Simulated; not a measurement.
# Convergence series on V₂O₅ (Pmmn, 14 atoms in the cell)

```
CELL_PARAMETERS angstrom
      2.83528     0.00000     0.00000
      0.00000    11.16714     0.00000
      0.00000     0.00000     5.67486
ATOMIC_POSITIONS crystal
  V  0.50000 0.15700 0.35292
  V  0.50000 0.84300 0.35292
  V  0.00000 0.34300 0.64708
  V  0.00000 0.65700 0.64708
  O  0.50000 0.65998 0.84105
  O  0.50000 0.34002 0.84105
  O  0.00000 0.84002 0.15895
  O  0.00000 0.15998 0.15895
  O  0.50000 0.67540 0.40281
  O  0.50000 0.32460 0.40281
  O  0.00000 0.82460 0.59719
  O  0.00000 0.17540 0.59719
  O  0.50000 0.00000 0.40629
  O  0.00000 0.50000 0.59371
```

Computed with PBE0, default PAW files made with PBE (plane waves).

The starting cell comes from a database of computed structures (which also holds hypothetical and non-ambient phases and stackings), without a prior relaxation at this level. It is not the layered ambient phase α-V₂O₅, which is also Pmmn: here vanadium is sixfold coordinated and has no short vanadyl bond. Its lattice was rescaled by a random factor within 2.5 % of one. In the base run, with a pressure of about -5 GPa the cell is away from its equilibrium volume at this level. The program's pressure includes its estimate of the finite-basis (Pulay) stress. The shifted mesh does not hold Γ, so a gap read on it misses any band edge there.

Held fixed: basis.ecutwfc = 420 eV; kpoints.mp_grid.shift = 0.5 0.5 0.5; hamiltonian.xc = pbe0; hamiltonian.pseudopotentials = {kind: paw} (the program's default PAW files); scf.occupations.method = fixed.

The k-mesh (kpoints.mp_grid.grid) was refined from run 1 to run 4, over 1 1 1, 2 1 1, 3 1 2 and 4 1 2; energies are per atom, relative to the last run.

```csv
run,ΔF (meV/atom),pressure (GPa),largest force (eV/Å),gap on the mesh (eV),k-points,iterations
1,-197.5,-1.17,5.448,4.207,1,29
2,-107.9,-6.65,1.095,4.036,1,27
3,0.34,-4.61,0.744,3.688,2,27
4,0.00,-4.73,0.844,3.677,2,26
```

Keys are those of the program.
